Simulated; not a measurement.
Br on the 1x1 (0001) surface of hcp Co, ferromagnetic, one in a 2x1 cell, energies for each (10.8 Å²). Energies are against ½ Br2(g), without zero-point or thermal terms; each row is named by its start. Along the short side of the cell the Br atoms stand only 2.5 Å apart, not much more than the bond length of Br2, so energies and site order are those of crowded Br rows, not of lone Br atoms on Co.

The numbers are results of PBE (plane waves to 420 eV, PAW), not measurements.

Model: slab of 8 Co atoms, 6.0 Å thick at the start under the adsorbate (thin: gaps and levels are the slab's own), 7x14x1 mesh, Fermi-Dirac 0.1 eV, dipole correction, 4 atoms held, the rest relaxed; each run with such symmetry as its start has; spin-polarised, no spin-orbit, no U, no dispersion correction.

A negative adsorption energy means that the adsorbate is more stable on the surface than in its reference. Starts that drift may end in the same place: both hollow starts slid to the top site. The bridge start, relaxed with its symmetry kept, stayed put, so it may be a saddle and not a stable site. Heights count from the host atoms within 0.3 Å of the top one.

```csv
starting site,E_ads (eV),height (Å),nearest host atom (Å),bonded to,Δ work function (eV),lateral drift (Å),moment (μB)
top Co,-0.57,2.58,Co 2.53,Co,-0.42,0.0,13.4
hollow Co-Co-Co,-0.57,2.58,Co 2.53,Co,-0.42,1.4,13.4
hollow Co-Co-Co over Co at depth 2.0 Å,-0.57,2.58,Co 2.53,Co,-0.42,1.4,13.4
bridge Co-Co (span 2.5 Å),-0.40,2.58,Co 2.83,2 Co,-0.37,0.0,13.4
```
